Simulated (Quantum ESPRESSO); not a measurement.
# How far to go with the plane-wave cutoff: Ni3Al (P4mm, 4 atoms in the cell)

```yaml
crystal:
  lattice:
    - [3.58785, 0.00000, 0.00000]
    - [0.00000, 3.58785, 0.00000]
    - [0.00000, 0.00000, 3.58785]
  atoms:
    - { symbol: Al, position: [0.00000, 0.00000, 0.01394] }
    - { symbol: Ni, position: [0.00000, 0.50000, 0.50000], spin: 0.5 }
    - { symbol: Ni, position: [0.50000, 0.00000, 0.50000], spin: 0.5 }
    - { symbol: Ni, position: [0.50000, 0.50000, 0.00000], spin: 0.5 }
```
(The spins are starting values, not results.)

Computed with PBE, PSlibrary PAW (PBE) pseudopotentials (plane waves; Quantum ESPRESSO 7.5).

Base settings: ecutwfc = 50 Ry; ecutrho = 300 Ry; occupations = smearing; smearing = gaussian; degauss = 0.0073499 Ry; nspin = 2; potentials = {Al: Al.pbe-n-kjpaw_psl.1.0.0.UPF, Ni: Ni.pbe-n-kjpaw_psl.1.0.0.UPF}; K_POINTS = automatic 3 3 3 0 0 0; conv_thr = 1e-10 Ry; mixing_beta = 0.3.

Moved along: ecutrho.

The second cell is the first with its lattice scaled by 0.98.

The mesh stays at the base's, so the ladder's end is converged at best in this setting alone.

Only quantities that move along the ladder and can be compared are tabulated.

The count of work is k-points × plane waves × bands × iterations; it is no time. Core times come from one kind of shared machine, to one figure; runs under 30 s give none.

The starting cell has typed, rounded lattice constants, without a prior relaxation at this level. Its lattice was rescaled by up to half a per cent. One atom was moved a little off its site on purpose. The magnetic order is the one reached from the typed start; others were not searched systematically. Without a gap this mesh is coarse (it stands for a supercell whose shortest vector is 11 Å).

Steps (ecutwfc): 17.5 Ry; 20 Ry; 22 Ry; 25 Ry; 28 Ry; 30 Ry; 35 Ry; 40 Ry; 45 Ry; 50 Ry; 60 Ry; 75 Ry; 100 Ry; 120 Ry.

### Question
What is the coarsest ecutwfc that holds the free energy within 2 meV/atom of the last step, with all finer ones?

### Answer
100 Ry; the step before is off by 2.2 meV/atom.

### Question
What is the coarsest ecutwfc that holds the energy of the compressed cell less the first within 2 meV/atom of the last step, with all finer ones?

### Answer
35 Ry, at 0.16 of the last step's count of work and about 0.4 of the last step's time; the step before is off by 2.2 meV/atom.

### Question
What is the coarsest ecutwfc that holds the net moment within 0.01 μB/atom of the last step, with all finer ones?

### Answer
30 Ry, at 0.12 of the last step's count of work and about 0.3 of the last step's time; the step before is off by 0.020 μB/atom.

| ecutwfc | free energy less the last step's (meV/atom) | energy of the compressed cell less the first (meV/atom) | pressure (GPa) | largest difference of a force vector from the last step's (eV/Å) | net moment (μB/atom) | count of work / last | core time / last (rough) |
|---|---|---|---|---|---|---|---|
| 17.5 Ry | 11978.46 | -130.84 | -637.92 | 0.044 | 0.048 | 0.083 | 0.4 |
| 20 Ry | 4893.21 | 250.82 | -319.71 | 0.006 | 0.000 | 0.070 | – |
| 22 Ry | 2370.13 | 61.16 | -181.46 | 0.011 | 0.000 | 0.088 | 0.3 |
| 25 Ry | 797.40 | -28.13 | -76.78 | 0.018 | 0.025 | 0.12 | 0.4 |
| 28 Ry | 220.54 | 16.21 | -25.80 | 0.008 | 0.102 | 0.11 | – |
| 30 Ry | 101.39 | 18.88 | -11.13 | 0.002 | 0.117 | 0.12 | 0.3 |
| 35 Ry | 53.42 | 16.99 | -1.82 | 0.000 | 0.125 | 0.16 | 0.4 |
| 40 Ry | 46.64 | 16.92 | -2.85 | 0.000 | 0.125 | 0.19 | 0.4 |
| 45 Ry | 26.88 | 17.24 | -3.37 | 0.000 | 0.122 | 0.23 | 0.4 |
| 50 Ry | 11.43 | 16.90 | -2.65 | 0.000 | 0.122 | 0.27 | 0.5 |
| 60 Ry | 4.93 | 16.83 | -1.74 | 0.000 | 0.122 | 0.36 | 0.5 |
| 75 Ry | 2.21 | 16.74 | -1.92 | 0.000 | 0.122 | 0.52 | 0.7 |
| 100 Ry | 0.58 | 16.71 | -1.78 | 0.000 | 0.122 | 0.72 | 0.8 |
| 120 Ry | 0.00 | 16.71 | -1.77 | 0.000 | 0.122 | 1.0 | 1 |

The energy difference between the two cells stays within 1 meV/atom of the last step's from 35 Ry on, the total only from 100 Ry on: much of the error is common to both cells and cancels.

At the lowest cutoff the pressure lies 636 GPa under the last step's, the usual sign of Pulay stress in an incomplete plane-wave basis.
